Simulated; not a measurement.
Consider As in the A7 type structure (space group R-3m, No. 166; a = 3.761 Å, c = 10.734 Å (hexagonal axes); layered).

Method: r2SCAN+rVV10 (plane waves to 500 eV, PAW, no spin-orbit coupling).

Base values:

The density is 5.68 g/cm³, the gap character comes out as absent and the shortest interatomic distance comes out as 2.517 Å.

Perturbation: the layers are restacked (one layer a cell, next layer shifted by a/√3 one way, start R-3m; a/√3 is a third of the long diagonal of a hexagonal layer's cell, and shifts in brackets are in units of the in-plane vectors) and relaxed.

Starting cell:

```xyz
2
Lattice="-1.8805 -3.2572 0.0000 -3.7611 0.0000 0.0000 -1.8805 -1.0857 -3.5778" Properties=species:S:1:pos:R:3 pbc="T T T"
As    -1.8805    -1.0857     0.0000
As    -1.8805    -1.0857    -2.3042
```

What does the calculation give for the density, gap character, shortest interatomic distance and layer repeat distance after the change?

The density drops by 1.483 g/cm³ to 4.19 g/cm³; the gap character (in this cell's own zone, which can be folded) changes from absent to indirect, T–H₂ (21 % along) → k = (0.133, -0.200, -0.200) in the run's primitive reciprocal basis; the shortest interatomic distance decreases by 0.044 Å, from 2.517 Å to 2.473 Å; the layer repeat distance comes out as 5.40 Å.

Whether these cells are dynamically stable was not tested.

The program is a code for electronic structure.
